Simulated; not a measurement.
Consider CsPbF$_{3}$ in the cubic perovskite structure (space group Pm-3m, No. 221; a = 4.8142 Å).

The values are results of PBEsol, scalar-relativistic without spin-orbit coupling, not measurements.

Carriers are added at fixed cell with a uniform background; the Fermi–Dirac width is that of 300 K.

One change was made to it. Results:

| quantity | base | after |
|---|---|---|
| Fermi level relative to the doped band's edge (positive inside the band; to 0.05 eV) | – | +0.65 eV |
| gap character | direct at R | direct at R |

Name the change that was made.
A) electrons 5.0×10^21 cm⁻³
B) holes 2.0×10^21 cm⁻³
C) holes 5.0×10^21 cm⁻³
D) holes 3.0×10^21 cm⁻³

A, electrons 5.0×10^21 cm⁻³. For comparison, the Fermi level from band edge in the other runs: holes 5.0×10^21 cm⁻³ gives +1.35 eV; holes 3.0×10^21 cm⁻³ gives +1.05 eV; holes 2.0×10^21 cm⁻³ gives +0.95 eV.

Carriers are added with a uniform compensating background; total energy and stress of such cells depend on the potential's zero and are not compared; many-body gap narrowing is missing at this level. With Pb present, leaving out spin-orbit coupling can change the band edges. Stability against distortions was not tested. Many cubic perovskites are stable only at high temperature; tilts and polar distortions were not tested.
